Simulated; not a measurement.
Base system: NaCl in the rock salt structure (space group Fm-3m, No. 225; a = 5.696 Å). Axes: x, y, z lie along the cube axes.

Computed with DFT with PBE, PAW potentials and a 420 eV plane-wave cutoff, scalar-relativistic without spin-orbit coupling.

Strains are applied to the cell and any free atomic positions relax.

One change was made to it. Results:

```csv
quantity,base,after
band gap,5.00 eV,4.93 eV
energy relative to the base (free energy F),0 meV/atom,+0.7 meV/atom
electron mass,0.40 mₑ (at Γ),0.40 mₑ (at Γ)
```

Question: Which change produced these results?
(A) uniaxial strain ε_zz = −2.00 %
(B) uniaxial strain ε_zz = +1.50 %
(C) uniaxial strain ε_zz = −3.00 %
(D) uniaxial strain ε_zz = +0.50 %

Answer: B, uniaxial strain ε_zz = +1.50 %. For comparison, the band gap in the other runs: uniaxial strain ε_zz = +0.50 % gives 4.98 eV; uniaxial strain ε_zz = −2.00 % gives 5.07 eV; uniaxial strain ε_zz = −3.00 % gives 5.10 eV.

Effective masses come from finite differences of ±0.01 Å⁻¹. Whether these cells are dynamically stable was not tested.
